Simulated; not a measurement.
## Response to strain in HgSe

The parent structure is HgSe in the zinc blende structure (space group F-43m, No. 216).

```xyz
2
Lattice="0.0000 3.1298 3.1298 3.1298 0.0000 3.1298 3.1298 3.1298 0.0000" Properties=species:S:1:pos:R:3 pbc="T T T"
Se     4.6947     4.6947     4.6947
Hg     0.0000     0.0000     0.0000
```

Cartesian axes are those of the cell as printed.

Strains are applied to the cell and any free atomic positions relax; under stress the whole cell relaxes.

Levels (PAW, earlier PAW set): PBE (420 eV, spin-orbit coupling left out); HSE06 (420 eV, spin-orbit coupling left out); PBE+SOC (420 eV, noncollinear with spin-orbit coupling); HSE06+SOC (420 eV, with spin-orbit coupling).

Pressures by level, all at the geometries relaxed with PBE:

| case | PBE | HSE06 | PBE+SOC | HSE06+SOC |
|---|---|---|---|---|
| base | 0.0 GPa | – | -0.5 GPa | – |
| uniaxial strain ε_xx = −0.87 % | 0.4 GPa | – | ___ | – |
| strain tensor (xx, yy, zz, yz, xz, xy) = (+0.46, +0.23, +0.04, −1.40, +0.06, −0.33) % | -0.3 GPa | – | -0.8 GPa | – |
| strain tensor (xx, yy, zz, yz, xz, xy) = (−1.28, +0.55, +0.51, +1.33, +0.33, −0.98) % | 0.1 GPa | – | ___ | – |
| uniaxial stress, 1 GPa tension along z | -0.3 GPa | – | -0.8 GPa | – |

### Question
What belongs in the blanks?

### Answer

- uniaxial strain ε_xx = −0.87 %, PBE+SOC: -0.1 GPa
- strain tensor (xx, yy, zz, yz, xz, xy) = (−1.28, +0.55, +0.51, +1.33, +0.33, −0.98) %, PBE+SOC: -0.4 GPa

Single points use the geometry relaxed with PBE. HSE06 gaps are upper bounds (no full band path). Differences between runs with and without spin-orbit coupling are approximate. Stability under load was not tested beyond the relaxation. The runs without spin-orbit coupling are not spin-polarised.
